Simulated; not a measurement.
Response to strain and stress in TiNi

The parent structure is TiNi in the computed Cmcm (B33) structure, not the B2 or B19′ phase seen in experiment (4 atoms a cell; not spin-polarised; relaxed with 0.1 eV smearing).

```yaml
crystal:
  lattice:
    - [2.88426, 0.00000, 0.00003]
    - [0.00000, 3.97343, 0.00000]
    - [-1.44117, 0.00000, 4.64052]
  atoms:
    - { symbol: Ti, position: [0.64336, 0.75000, 0.78684] }
    - { symbol: Ti, position: [0.35664, 0.25000, 0.21316] }
    - { symbol: Ni, position: [0.91552, 0.75000, 0.33094] }
    - { symbol: Ni, position: [0.08448, 0.25000, 0.66906] }
```

Cartesian axes are those of the cell as printed.

Atoms relax in every strained cell; under biaxial strain the out-of-plane vector relaxes, under stress the whole cell.

Calculations: plane-wave PAW DFT at the PBEsol level (unnamed code 420 eV), spin-orbit coupling left out.

Candidates:
(a) isotropic strain −1.04 %
(b) isotropic strain −0.95 %
(c) uniaxial strain ε_zz = +4.48 %

Base values:

The pressure comes out as 0.0 GPa.

Problem. Order them by pressure, lowest first.

Solution. (c) uniaxial strain ε_zz = +4.48 % (-6.7 GPa), (b) isotropic strain −0.95 % (5.2 GPa), (a) isotropic strain −1.04 % (5.7 GPa)

The k-mesh was 20×14×12. The base was started from a P2₁/m cell and relaxed to Cmcm; phonons were not used to test its stability. So far from ambient conditions the real material may have changed phase. The seeded moments were lost for the base. No spin polarisation for TiNi.
